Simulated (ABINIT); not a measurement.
**Input and output of a self-consistent single point for NiSi₂ (Fm-3m, 3 atoms in the cell) (ABINIT)**

Method: PBE, norm-conserving pseudopotentials (PseudoDojo nc-sr-05 PBE standard) (plane waves; ABINIT 10.0.3).

This input was run:

```
# NiSi2, PseudoDojo nc-sr-05 PBE standard
pp_dirpath "./"
pseudos "Si.upf, Ni.upf"
acell 3.7745699391 3.7745699391 3.7745699391 Angstrom
rprim
        -0.0000000000    0.7071067812    0.7071067812
         0.7071067812   -0.0000000000    0.7071067812
         0.7071067812    0.7071067812   -0.0000000000
natom 3
ntypat 2
znucl 14 28
typat 1 1 2
xcart
         2.5218621900    2.5218621900    2.5218621900
         7.5655865701    7.5655865701    7.5655865701
         0.0000000000    0.0000000000    0.0000000000
ecut 1333 eV
occopt 7
tsmear 0.00499791
nband 18
kptopt 1
ngkpt 9 9 9
nshiftk 1
shiftk 0 0 0
nstep 60
toldfe 1.0e-09
prtwf 0
prtden 0
prtvol 1
```

Output, abridged:

```
 Symmetries : space group Fm -3 m (#225); Bravais cF (face-center cubic)

 -outvars: echo values of preprocessed input variables --------
            acell      7.1329034543E+00  7.1329034543E+00  7.1329034543E+00 Bohr
             ecut      4.89868508E+01 Hartree
              ixc     -101130
         kptrlatt        9    0    0      0    9    0      0    0    9
          kptrlen      6.41961311E+01
            natom           3
            nband          18
            ngfft          48      48      48
             nkpt          35
            nstep          60
             nsym          48
           ntypat           2
           occopt           7
            rprim     -0.0000000000E+00  7.0710678120E-01  7.0710678120E-01
                       7.0710678120E-01 -0.0000000000E+00  7.0710678120E-01
                       7.0710678120E-01  7.0710678120E-01 -0.0000000000E+00
          spgroup         225
           toldfe      1.00000000E-09 Hartree
           tsmear      4.99791000E-03 Hartree
            typat      1  1  2
             xred      2.5000000000E-01  2.5000000000E-01  2.5000000000E-01
                       7.5000000000E-01  7.5000000000E-01  7.5000000000E-01
                       0.0000000000E+00  0.0000000000E+00  0.0000000000E+00
            znucl       14.00000   28.00000

== DATASET  1 ==================================================================

 Real(R)+Recip(G) space primitive vectors, cartesian coordinates (Bohr,Bohr^-1):
 R(1)=  0.0000000  5.0437244  5.0437244  G(1)= -0.0991331  0.0991331  0.0991331
 R(2)=  5.0437244  0.0000000  5.0437244  G(2)=  0.0991331 -0.0991331  0.0991331
 R(3)=  5.0437244  5.0437244  0.0000000  G(3)=  0.0991331  0.0991331 -0.0991331
 Unit cell volume ucvol=  2.5661618E+02 bohr^3
 Angles (23,13,12)=  6.00000000E+01  6.00000000E+01  6.00000000E+01 degrees

 getcut: wavevector=  0.0000  0.0000  0.0000  ngfft=  48  48  48
         ecut(hartree)=     48.987   => boxcut(ratio)=   2.13585

12 -101130 2 -1 1510                          pspcod,pspxc,lmax,lloc,mmax
     nproj     2     2     2

12 -101130 2 -1 1372                          pspcod,pspxc,lmax,lloc,mmax
     nproj     2     2     2

   9.94520279E+02                                ecore*ucvol(ha*bohr**3)

_setup2: Arith. and geom. avg. npw (full set) are    4201.222    4201.213

--- !BeginCycle
solver: {iscf: 7, nstep: 60, nline: 4, wfoptalg: 0, }
tolerances: {toldfe: 1.00E-09, }
...

     iter   Etot(hartree)      deltaE(h)  residm     vres2
 ETOT  1  -175.32021217782    -1.753E+02 3.296E-01 1.107E+03
 ETOT  2  -174.31211701465     1.008E+00 4.265E-02 1.438E+04
 ETOT  3  -175.79041726597    -1.478E+00 1.594E-02 3.603E+03
 ETOT  4  -175.63200325886     1.584E-01 2.966E-03 4.914E+03
 ETOT  5  -175.63153356040     4.697E-04 2.103E-02 4.539E+03
 ETOT  6  -176.26840735565    -6.369E-01 2.174E-03 1.312E+02
   [... 4 lines left out ...]
 ETOT 11  -176.28932409182    -1.996E-07 2.611E-04 3.850E-03
 ETOT 12  -176.28932461245    -5.206E-07 2.755E-05 7.792E-06
 ETOT 13  -176.28932461353    -1.080E-09 1.413E-04 9.160E-08
 ETOT 14  -176.28932461355    -2.163E-11 1.572E-05 1.038E-08
 ETOT 15  -176.28932461357    -1.251E-11 8.633E-05 7.118E-11

 At SCF step   15, etot is converged :
  for the second time, diff in etot=  1.251E-11 < toldfe=  1.000E-09

 Cartesian components of stress tensor (hartree/bohr^3)
  sigma(1 1)= -3.51850246E-04  sigma(3 2)=  0.00000000E+00
  sigma(2 2)= -3.51850246E-04  sigma(3 1)=  0.00000000E+00
  sigma(3 3)= -3.51850246E-04  sigma(2 1)=  0.00000000E+00

 ----iterations are completed or convergence reached----

 reduced coordinates (array xred) for    3 atoms
       0.250000000000      0.250000000000      0.250000000000
       0.750000000000      0.750000000000      0.750000000000
       0.000000000000      0.000000000000      0.000000000000
 cartesian forces (eV/Angstrom) at end:
    1      0.00000000000000    -0.00000000000000     0.00000000000000
    2     -0.00000000000000     0.00000000000000    -0.00000000000000
    3      0.00000000000000    -0.00000000000000     0.00000000000000
 frms,max,avg= 4.4232259E-30 6.2553860E-30   0.000E+00  0.000E+00  0.000E+00 e/A
 length scales=  7.132903454322  7.132903454322  7.132903454322 bohr
              =  3.774569939100  3.774569939100  3.774569939100 angstroms
 Fermi (or HOMO) energy (hartree) =   0.37003   Average Vxc (hartree)=  -0.43465
 Eigenvalues (hartree) for nkpt=  35  k points:
 kpt#   1, nband= 18, wtk=  0.00137, kpt=  0.0000  0.0000  0.0000 (reduced coord)
  -3.48366   -2.02811   -2.02811   -2.02811   -0.15473    0.16755    0.16755    0.16755
   0.23239    0.23239    0.36799    0.43340    0.43340    0.43340    0.44913    0.44913
   0.44913    0.54483
      occupation numbers for kpt#   1
   2.00000    2.00000    2.00000    2.00000    2.00000    2.00000    2.00000    2.00000
   2.00000    2.00000    1.43502    0.00000    0.00000    0.00000    0.00000    0.00000
   0.00000    0.00000
 prteigrs : prtvol=0 or 1, do not print more k-points.

--- !EnergyTerms
comment             : Components of total free energy in Hartree
kinetic             :  8.20999941740229E+01
hartree             :  7.11088692357814E+01
xc                  : -2.46697219017200E+01
Ewald energy        : -9.40792834180907E+01
psp_core            :  3.87551661972016E+00
local_psp           : -1.89411717529986E+02
non_local_psp       : -2.52126011595886E+01
internal            : -1.76288943979860E+02
'-kT*entropy'       : -3.80633705642089E-04
total_energy        : -1.76289324613566E+02
total_energy_eV     : -4.79707648247989E+03
band_energy         : -1.59453384898369E+01
...

-Cartesian components of stress tensor (GPa)         [Pressure=  1.0352E+01 GPa]
- sigma(1 1)= -1.03517899E+01  sigma(3 2)=  0.00000000E+00
- sigma(2 2)= -1.03517899E+01  sigma(3 1)=  0.00000000E+00
- sigma(3 3)= -1.03517899E+01  sigma(2 1)=  0.00000000E+00

 Calculation completed.
```

The run converged in 15 iterations.

The starting cell has typed, rounded lattice constants, without a prior relaxation at this level. Its lattice was rescaled by a random factor within 2.5 % of one. Spin polarisation is off. With a pressure of about 10 GPa the cell is away from its equilibrium volume at this level.

Cost on one core of a shared machine: roughly 2 min.
